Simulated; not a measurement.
Br on the 1x1 (0001) surface of hcp Ti, one in a 1x1 cell, energies for each (7.5 Å²). Energies are against ½ Br2(g), without zero-point or thermal terms; each row is named by its start.

All values below come from PBE (plane waves to 420 eV, PAW).

Slab: 4 Ti atoms, 6.8 Å thick at the start under the adsorbate (thin: gaps and levels are the slab's own); k 12x12x1, smearing 0.1 eV, dipole-corrected; 2 atoms held, the rest relaxed; each run with such symmetry as its start has; no spin, no spin-orbit, no U, no dispersion correction.

A negative adsorption energy means that the adsorbate is more stable on the surface than in its reference. Starts that drift may end in the same place. Heights count from the host atoms within 0.3 Å of the top one.

```
starting site                           E_ads (eV)  height (Å)  nearest host atom (Å)  bonded to  Δ work function (eV)  lateral drift (Å)
--------------------------------------  ----------  ----------  ---------------------  ---------  --------------------  -----------------
top Ti                                         ___        2.44                Ti 2.44         Ti                  0.08                0.0
hollow Ti-Ti-Ti                              -1.78        1.89                Ti 2.54       3 Ti                 -0.95                0.0
hollow Ti-Ti-Ti over Ti at depth 2.2 Å       -1.71        1.90                Ti 2.54       3 Ti                   ___                0.0
bridge Ti-Ti (span 2.9 Å)                    -1.78        1.89                Ti 2.54       3 Ti                 -0.96                0.8
```

Fill in the missing entries.


- top Ti, E_ads (eV): -0.64
- hollow Ti-Ti-Ti over Ti at depth 2.2 Å, Δ work function (eV): -0.78
